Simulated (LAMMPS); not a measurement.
Symmetric tilt boundaries about [1-10] in Ni (fcc) at 0 K, each the lowest of many starting structures.

Level of theory: classical force field (static), pair style eam, the elements' _u3.eam files (universal-3 set of Foiles, Baskes and Daw) (LAMMPS).

```
rotation (°)      energy   Σ  excess volume     plane
------------  ----------  --  -------------  --------
16.1          0.842 J/m²  51         0.16 Å  (1 1 10)
20.1          0.920 J/m²  33         0.21 Å     (118)
22.8          0.950 J/m²  51         0.22 Å     (117)
26.5           1.04 J/m²  19         0.23 Å     (116)
31.6           1.02 J/m²  27         0.27 Å     (115)
38.9          0.908 J/m²   9         0.15 Å     (114)
46            0.662 J/m²  59         0.33 Å  (3 3 10)
50.5          0.450 J/m²  11         0.17 Å     (113)
55.9          0.492 J/m²  41         0.07 Å     (338)
59            0.664 J/m²  33         0.11 Å     (225)
70.5          0.862 J/m²   3         0.05 Å     (112)
83            0.941 J/m²  57         0.06 Å     (558)
86.6          0.908 J/m²  17         0.05 Å     (223)
109           0.007 J/m²   3         0.00 Å     (111)
118           0.359 J/m²  67         0.50 Å     (776)
121           0.739 J/m²  33         0.27 Å     (554)
130            1.03 J/m²  11         0.27 Å     (332)
136            1.21 J/m²  57         0.31 Å     (774)
141            1.21 J/m²   9         0.31 Å     (221)
148            1.23 J/m²  27         0.26 Å     (552)
153            1.06 J/m²  19         0.11 Å     (331)
157            1.21 J/m²  51         0.25 Å     (772)
160            1.16 J/m²  33         0.23 Å     (441)
```

Caution (rows 22.8; 46; 59; 118; 153): the lowest energy was reached by under three starts, so a lower structure may have been missed.
